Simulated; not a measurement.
Step 5 of the relaxation of H interstitial in Mo2N (I4_1/amd), charge 0: positions (Å) and forces (eV/Å). Level of theory: PBE, PAW (plane waves to 420 eV). 4×4×5 shifted k-points, no spin polarisation. The relaxation began from host sites. No random moves were made, so the site's symmetry is held. Other starts of this defect can end lower.

```
49
Lattice="8.5078 0.0000 0.0000 0.0000 8.5078 0.0000 0.0000 0.0000 8.0264" Properties=species:S:1:pos:R:3:forces:R:3 pbc="T T T"
Mo     0.0000     0.0000     2.0182    0.0000    0.0000   -0.1492
Mo     0.0000     0.0000     6.2503    0.0000    0.0000   -0.7428
Mo     0.0000     2.1027     0.0721    0.0000    0.2368    0.2563
Mo     0.0000     2.1381     3.8867    0.0000   -0.0900    0.1513
Mo     2.0918     0.0000     3.9887    0.0538    0.0000    0.4417
Mo     2.0942     0.0000     7.8689    0.1520    0.0000    0.2102
Mo     2.1200     2.1323     2.0962   -0.1073    0.0522    0.0759
Mo     2.1216     2.1339     5.9302   -0.0522    0.1073   -0.0759
N      0.0000     0.0000     4.1345    0.0000    0.0000    0.0044
N      0.0000     2.1177     5.9997    0.0000   -0.0566   -0.1648
N      2.1296     0.0000     1.9271    0.0401    0.0000   -0.0829
N      2.1291     2.1248     0.0000    0.0683   -0.0683    0.0000
Mo     0.0000     4.2539     1.9152    0.0000    0.0000   -0.2461
Mo     0.0000     4.2539     6.1112    0.0000    0.0000    0.2461
Mo     0.0000     6.4051     0.0721    0.0000   -0.2368    0.2563
Mo     0.0000     6.3697     3.8867    0.0000    0.0900    0.1513
Mo     2.1158     4.2539     4.1397    0.0900    0.0000   -0.1513
Mo     2.1512     4.2539     7.9543   -0.2368    0.0000   -0.2563
Mo     2.1200     6.3756     2.0962   -0.1073   -0.0522    0.0759
Mo     2.1216     6.3739     5.9302   -0.0522   -0.1073   -0.0759
N      0.0000     4.2539     4.0132    0.0000    0.0000    0.0000
N      0.0000     6.3901     5.9997    0.0000    0.0566   -0.1648
N      2.1362     4.2539     2.0267    0.0566    0.0000    0.1648
N      2.1291     6.3830     0.0000    0.0683    0.0683    0.0000
Mo     4.2539     0.0000     2.0303    0.0000    0.0000   -0.7936
Mo     4.2539     0.0000     5.9961    0.0000    0.0000    0.7936
Mo     4.2539     2.1597     0.1575    0.0000   -0.1520   -0.2102
Mo     4.2539     2.1621     4.0377    0.0000   -0.0538   -0.4417
Mo     6.4160     0.0000     3.9887   -0.0538    0.0000    0.4417
Mo     6.4137     0.0000     7.8689   -0.1520    0.0000    0.2102
Mo     6.3878     2.1323     2.0962    0.1073    0.0522    0.0759
Mo     6.3862     2.1339     5.9302    0.0522    0.1073   -0.0759
N      4.2539     0.0000     4.0132    0.0000    0.0000    0.0000
N      4.2539     2.1243     6.0993    0.0000   -0.0401    0.0829
N      6.3782     0.0000     1.9271   -0.0401    0.0000   -0.0829
N      6.3787     2.1248     0.0000   -0.0683   -0.0683    0.0000
Mo     4.2539     4.2539     1.7760    0.0000    0.0000    0.7428
Mo     4.2539     4.2539     6.0081    0.0000    0.0000    0.1492
Mo     4.2539     6.3481     0.1575    0.0000    0.1520   -0.2102
Mo     4.2539     6.3457     4.0377    0.0000    0.0538   -0.4417
Mo     6.3920     4.2539     4.1397   -0.0900    0.0000   -0.1513
Mo     6.3566     4.2539     7.9543    0.2368    0.0000   -0.2563
Mo     6.3878     6.3756     2.0962    0.1073   -0.0522    0.0759
Mo     6.3862     6.3739     5.9302    0.0522   -0.1073   -0.0759
N      4.2539     4.2539     3.8919    0.0000    0.0000   -0.0044
N      4.2539     6.3835     6.0993    0.0000    0.0401    0.0829
N      6.3717     4.2539     2.0267   -0.0566    0.0000    0.1648
N      6.3787     6.3830     0.0000   -0.0683    0.0683    0.0000
H      4.2539     0.0000     0.0000    0.0000    0.0000    0.0000
```

The cell's energy here lies 0.17 eV above the relaxed end, reached after 11 steps.
